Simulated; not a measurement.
The parent structure is HgSe in the zinc blende structure (space group F-43m, No. 216).

```xyz
2
Lattice="0.0000 3.0917 3.0917 3.0917 0.0000 3.0917 3.0917 3.0917 0.0000" Properties=species:S:1:pos:R:3 pbc="T T T"
Se     1.5459     1.5459     1.5459
Hg     0.0000     0.0000     0.0000
```

Cartesian axes are those of the cell as printed.

Level of theory: r2SCAN, PAW, cutoff 500 eV, no spin-orbit coupling.

Before the change:

- Volume per atom = 29.55 Å³
- Band gap = zero

Perturbation: uniaxial stress, 5 GPa tension along x; all other stress components relax to zero.

**Question.** What happens to the volume per atom?

**Answer.** The volume per atom goes up by 0.50 Å³, from 29.55 Å³ to 30.05 Å³.

**Question.** Predict the new energy relative to the base.

**Answer.** The energy grows by 61 meV/atom.

**Question.** How does this affect the band gap?

**Answer.** The band gap is still zero.

A case with no gap was solved on a k-mesh chosen for an insulator, which is coarse for it. Spin-orbit coupling, missing from the scalar runs, can matter with Hg. Load acts through the strain it causes; cell and atoms are relaxed under it. Beyond what the load breaks, stability against distortions was not tested. The final runs are not spin-polarised. Under uniaxial stress, 5 GPa tension along x the cell changed shape so far that it is another structure. The zero or small gap of HgSe can change with the level of theory.
